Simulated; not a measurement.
Subject: the energy change from cell B to cell A (net 2 B added, other atoms rearranged, in a slab cell with one atom a plane). Reaction: cell B + 2 B (R-3m) → cell A. The sign is products less reactants.

Cell A: a stack of composition C6HB8Mg4Si6 built on MgB2 (P6/mmm) (0001), with 12 atoms on that crystal's sites, 25 atoms, hexagonal cell of 3.08 Å (8.2 Å²), symmetry P3m1 within 0.02 Å, 28.7 Å thick under 16 Å of vacuum, in-plane vectors held at the crystal's, which may strain the added film; planes from bottom to top: H | C | Si | C | Si | C | Si | C | … | Si | B2 | Mg | B2 | Mg | B2 | Mg | B2 | Mg, its two faces unlike (dipole correction applied); spin state with PBE: no moments, k-point mesh 11×11×1.
```
CELL_PARAMETERS angstrom
      3.07746     0.00000     0.00000
     -1.53873     2.66516     0.00000
      0.00000     0.00000    44.63245
ATOMIC_POSITIONS crystal
  Si 0.33333 0.66667 0.27310
  Si 0.66667 0.33333 0.44340
  Si 0.66667 0.33333 0.32980
  Si 0.33333 0.66667 0.50078
  Si 0.00000 0.00000 0.38661
  Si 0.00000 0.00000 0.21624
  C  0.00000 0.00000 0.25880
  C  0.00000 0.00000 0.42918
  C  0.33333 0.66667 0.31553
  C  0.66667 0.33333 0.48588
  C  0.66667 0.33333 0.37225
  C  0.33333 0.66667 0.20267
  H  0.33333 0.66667 0.17791
  Mg 0.00000 0.00000 0.58618
  B  0.66667 0.33333 0.54819
  B  0.33333 0.66667 0.54726
  Mg 0.00000 0.00000 0.66497
  B  0.66667 0.33333 0.62499
  B  0.33333 0.66667 0.62563
  Mg 0.00000 0.00000 0.74323
  B  0.66667 0.33333 0.70446
  B  0.33333 0.66667 0.70414
  Mg 0.00000 0.00000 0.82049
  B  0.66667 0.33333 0.78284
  B  0.33333 0.66667 0.78307
```

Cell B: a stack of composition C6HB6Mg4Si6 built on MgB2 (P6/mmm) (0001), with 10 atoms on that crystal's sites, 23 atoms, hexagonal cell of 3.08 Å (8.2 Å²), symmetry P3m1 within 0.02 Å, 27.3 Å thick under 16 Å of vacuum, in-plane vectors held at the crystal's, which may strain the added film; planes from bottom to top: H | C | Si | C | Si | C | Si | C | … | C | Si | Mg | B2 | Mg | B2 | Mg | B2 | Mg, its two faces unlike (dipole correction applied); spin state with PBE: no moments, k-point mesh 11×11×1.
```yaml
crystal:
  lattice:
    - [3.07746, 0.00000, 0.00000]
    - [-1.53873, 2.66516, 0.00000]
    - [0.00000, 0.00000, 42.98271]
  atoms:
    - { symbol: Si, position: [0.33333, 0.66667, 0.28088] }
    - { symbol: Si, position: [0.66667, 0.33333, 0.45771] }
    - { symbol: Si, position: [0.66667, 0.33333, 0.33976] }
    - { symbol: Si, position: [0.33333, 0.66667, 0.51727] }
    - { symbol: Si, position: [0.00000, 0.00000, 0.39876] }
    - { symbol: Si, position: [0.00000, 0.00000, 0.22184] }
    - { symbol: C, position: [0.00000, 0.00000, 0.26604] }
    - { symbol: C, position: [0.00000, 0.00000, 0.44297] }
    - { symbol: C, position: [0.33333, 0.66667, 0.32494] }
    - { symbol: C, position: [0.66667, 0.33333, 0.50178] }
    - { symbol: C, position: [0.66667, 0.33333, 0.38384] }
    - { symbol: C, position: [0.33333, 0.66667, 0.20775] }
    - { symbol: H, position: [0.33333, 0.66667, 0.18204] }
    - { symbol: Mg, position: [0.00000, 0.00000, 0.57352] }
    - { symbol: Mg, position: [0.00000, 0.00000, 0.65575] }
    - { symbol: B, position: [0.66667, 0.33333, 0.61428] }
    - { symbol: B, position: [0.33333, 0.66667, 0.61452] }
    - { symbol: Mg, position: [0.00000, 0.00000, 0.73707] }
    - { symbol: B, position: [0.66667, 0.33333, 0.69679] }
    - { symbol: B, position: [0.33333, 0.66667, 0.69651] }
    - { symbol: Mg, position: [0.00000, 0.00000, 0.81734] }
    - { symbol: B, position: [0.66667, 0.33333, 0.77822] }
    - { symbol: B, position: [0.33333, 0.66667, 0.77848] }
```

Reference: B (R-3m), 12 atoms in the cell, k-point mesh 8×8×8 on the run's own vectors. Conventional cell: a = b = 4.899 Å, c = 12.546 Å, α = β = 90.00°, γ = 120.00°.

All numbers come from an electronic-structure code, plane waves with PAW, the program's default PAW set, cutoff 420 eV, 500 eV for r2SCAN. The structures are at rest with PBE, within the held lattices; other levels are single points on them. Neutral cells; Fermi-Dirac smearing of at most 0.05 eV in the solids, energies taken to zero width. The lattices are those relaxed with PBE or held as stated, so at other levels the solids can be strained, which adds to the spread. Larger cells are relaxed from a start prepared with the learned potential CHGNet till forces fall under 0.03 eV/Å, which some starts already meet. A dispersion term (D3(BJ), or D4 for r2SCAN) was computed beside these levels and is taken off wherever the name lacks it. The PAW files were made for PBE and serve at the other functionals too. Space groups of crystals are read within 0.01 Å. No zero-point or thermal terms. The structures are the rest points that the relaxations reached, not proven lowest. No correction for cell size. Cell A has symmetry P3m1 within 0.02 Å and got no random move, so less symmetric positions, which may lie lower, weren't tried. Cell B has symmetry P3m1 within 0.02 Å and got no random move, so less symmetric positions, which may lie lower, weren't tried.

Give the value at the level PBE.

0.02 eV, for cell B + 2 B (R-3m) → cell A.

List the value at the remaining levels and say how far they part.


```tsv
Functional	value (eV)	less PBE
r2SCAN	-0.11	-0.13
```

The levels shown span 0.13 eV, from r2SCAN (-0.11) to PBE (0.02).
